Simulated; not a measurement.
Start from ZrSe2 in the CdI2 type structure (space group P-3m1, No. 164; a = 3.7351 Å, c = 6.0315 Å; layered, stacked along the Cartesian z axis).

Calculations: PBE-D3(BJ), without spin-orbit coupling.

Before the change:

- Smallest direct gap: 0.95 eV
- Band gap: zero
- Pressure: 0.0 GPa
- Gap character: absent

Perturbation: every lattice vector is stretched by 2.50 %, atoms relaxed at fixed cell.

What does the calculation give for the smallest direct gap, band gap, pressure and gap character after the change?

The smallest direct gap increases by 0.05 eV, from 0.95 eV to 1.00 eV; the band gap goes from zero to 0.34 eV; the pressure (mean of the normal stresses, compression positive) goes from zero to -2.5 GPa; the gap character becomes indirect, Γ → L (base: absent).

The cells carry an imposed strain or load. No phonon test of stability was made. All final runs are without spin polarisation. Gaps under 0.05 eV, about the width of the smearing, are given as zero. The zero or small gap of ZrSe2 can change with the level of theory.
